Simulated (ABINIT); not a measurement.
## Worked example: self-consistent single point of CdTe (R3m, 2 atoms in the cell) in ABINIT

Method of the run: PBE, PAW (JTH v2.0 PBE PAW) (plane waves; ABINIT 10.0.3).

Input as run:

```
# CdTe, JTH v2.0 PBE PAW
pp_dirpath "./"
pseudos "Cd.GGA_PBE-JTH.xml, Te.GGA_PBE-JTH.xml"
acell 3*1.0
rprim
         0.0000000000    6.1410807817    6.1410807817
         6.1410807817    0.0000000000    6.1410807817
         6.1410807817    6.1410807817    0.0000000000
natom 2
ntypat 2
znucl 48 52
typat 1 2
xred
         0.0044420000    0.0044420000    0.0044420000
         0.2500000000    0.2500000000    0.2500000000
ecut 544 eV
pawecutdg 1088 eV
occopt 3
tsmear 0.05 eV
nband 14
kptopt 1
ngkpt 3 3 3
nshiftk 1
shiftk 0 0 0
nstep 50
tolvrs 1.0e-12
prtwf 0
prtden 0
```

Output (repeated stretches shortened):

```
 Symmetries : space group R3 m (#160); Bravais hR (rhombohedral)

 -outvars: echo values of preprocessed input variables --------
            acell      1.0000000000E+00  1.0000000000E+00  1.0000000000E+00 Bohr
             ecut      1.99916330E+01 Hartree
              ixc     -101130
         kptrlatt        3    0    0      0    3    0      0    0    3
          kptrlen      2.60543992E+01
            natom           2
            nband          14
            ngfft          36      36      36
          ngfftdg          50      50      50
             nkpt           6
            nstep          50
             nsym           6
           ntypat           2
           occopt           3
        pawecutdg      3.99832660E+01 Hartree
            rprim      0.0000000000E+00  6.1410807817E+00  6.1410807817E+00
                       6.1410807817E+00  0.0000000000E+00  6.1410807817E+00
                       6.1410807817E+00  6.1410807817E+00  0.0000000000E+00
          spgroup         160
           tolvrs      1.00000000E-12
           tsmear      1.83746627E-03 Hartree
            typat      1  2
           useylm           1
             xred      4.4420000000E-03  4.4420000000E-03  4.4420000000E-03
                       2.5000000000E-01  2.5000000000E-01  2.5000000000E-01
            znucl       48.00000   52.00000

== DATASET  1 ==================================================================

 Real(R)+Recip(G) space primitive vectors, cartesian coordinates (Bohr,Bohr^-1):
 R(1)=  0.0000000  6.1410808  6.1410808  G(1)= -0.0814189  0.0814189  0.0814189
 R(2)=  6.1410808  0.0000000  6.1410808  G(2)=  0.0814189 -0.0814189  0.0814189
 R(3)=  6.1410808  6.1410808  0.0000000  G(3)=  0.0814189  0.0814189 -0.0814189
 Unit cell volume ucvol=  4.6319560E+02 bohr^3
 Angles (23,13,12)=  6.00000000E+01  6.00000000E+01  6.00000000E+01 degrees

 Coarse grid specifications (used for wave-functions):

 getcut: wavevector=  0.0000  0.0000  0.0000  ngfft=  36  36  36
         ecut(hartree)=     19.992   => boxcut(ratio)=   2.05946

 Fine grid specifications (used for densities):

 getcut: wavevector=  0.0000  0.0000  0.0000  ngfft=  50  50  50
         ecut(hartree)=     39.983   => boxcut(ratio)=   2.02339

   2.44797133E+03                                ecore*ucvol(ha*bohr**3)

_setup2: Arith. and geom. avg. npw (full set) are    1976.926    1976.880

--- !BeginCycle
solver: {iscf: 17, nstep: 50, nline: 4, wfoptalg: 10, }
tolerances: {tolvrs: 1.00E-12, }
...

     iter   Etot(hartree)      deltaE(h)  residm     nres2
 ETOT  1  -55.837483515213    -5.584E+01 1.442E-01 2.384E+00
 ETOT  2  -55.896064982775    -5.858E-02 4.377E-02 3.751E-01
 ETOT  3  -55.895417061274     6.479E-04 2.359E-02 9.398E-02
 ETOT  4  -55.896080696792    -6.636E-04 3.066E-03 3.313E-02
 ETOT  5  -55.896607263446    -5.266E-04 1.952E-01 1.447E-03
 ETOT  6  -55.896660786340    -5.352E-05 1.156E-03 5.269E-04
   [... 13 lines left out ...]
 ETOT 20  -55.896687994185    -6.994E-11 2.996E-07 1.377E-10
 ETOT 21  -55.896687994190    -4.476E-12 4.148E-07 9.019E-11
 ETOT 22  -55.896687994202    -1.219E-11 1.345E-07 7.536E-12
 ETOT 23  -55.896687994204    -2.657E-12 1.864E-07 7.986E-12
 ETOT 24  -55.896687994209    -4.860E-12 6.026E-08 7.987E-13

 At SCF step   24       nres2   =  7.99E-13 < tolvrs=  1.00E-12 =>converged.

 Cartesian components of stress tensor (hartree/bohr^3)
  sigma(1 1)= -1.05302971E-04  sigma(3 2)= -1.54291818E-05
  sigma(2 2)= -1.05302971E-04  sigma(3 1)= -1.54291818E-05
  sigma(3 3)= -1.05302971E-04  sigma(2 1)= -1.54291818E-05

 ----iterations are completed or convergence reached----

 reduced coordinates (array xred) for    2 atoms
       0.004442000000      0.004442000000      0.004442000000
       0.250000000000      0.250000000000      0.250000000000
 cartesian forces (eV/Angstrom) at end:
    1     -0.14820834316937    -0.14820834316937    -0.14820834316937
    2      0.14820834316937     0.14820834316937     0.14820834316937
 frms,max,avg= 1.4820834E-01 1.4820834E-01   1.528E-05  1.528E-05  1.528E-05 e/A
 length scales=  1.000000000000  1.000000000000  1.000000000000 bohr
              =  0.529177208590  0.529177208590  0.529177208590 angstroms
 Fermi (or HOMO) energy (hartree) =  -0.08258   Average Vxc (hartree)=  -0.30567
 Eigenvalues (hartree) for nkpt=   6  k points:
 kpt#   1, nband= 14, wtk=  0.03704, kpt=  0.0000  0.0000  0.0000 (reduced coord)
  -0.50547   -0.40431   -0.40310   -0.40310   -0.39449   -0.39449   -0.09878   -0.09601
  -0.09601   -0.07062    0.07063    0.07063    0.07311    0.18297
      occupation numbers for kpt#   1
   2.00000    2.00000    2.00000    2.00000    2.00000    2.00000    1.99970    1.99866
   1.99866    0.00298    0.00000    0.00000    0.00000    0.00000
 prteigrs : prtvol=0 or 1, do not print more k-points.

--- !EnergyTerms
comment             : Components of total free energy in Hartree
kinetic             :  1.52844468547419E+01
hartree             :  1.58989098152649E+01
xc                  : -7.28121124502843E+00
Ewald energy        : -3.82945065020531E+01
psp_core            :  5.28496238001172E+00
local_psp           : -4.64832137900597E+01
spherical_terms     : -3.06072217291570E-01
internal            : -5.58966847044142E+01
'-kT*entropy'       : -3.23725716976298E-06
total_energy        : -5.58966879416714E+01
total_energy_eV     : -1.52102623208345E+03
...

-Cartesian components of stress tensor (GPa)         [Pressure=  3.0981E+00 GPa]
- sigma(1 1)= -3.09811986E+00  sigma(3 2)= -4.53942124E-01
- sigma(2 2)= -3.09811986E+00  sigma(3 1)= -4.53942124E-01
- sigma(3 3)= -3.09811986E+00  sigma(2 1)= -4.53942124E-01

 Calculation completed.
```

The run converged in 24 iterations.

The starting cell has typed, rounded lattice constants, without a prior relaxation at this level. Its lattice was rescaled by up to half a per cent. One atom was moved a little off its site on purpose. With a pressure of about 3 GPa the cell is away from its equilibrium volume at this level.

These are the values that this program gave, and no reference: the one-centre exchange-correlation terms come from a truncated expansion.
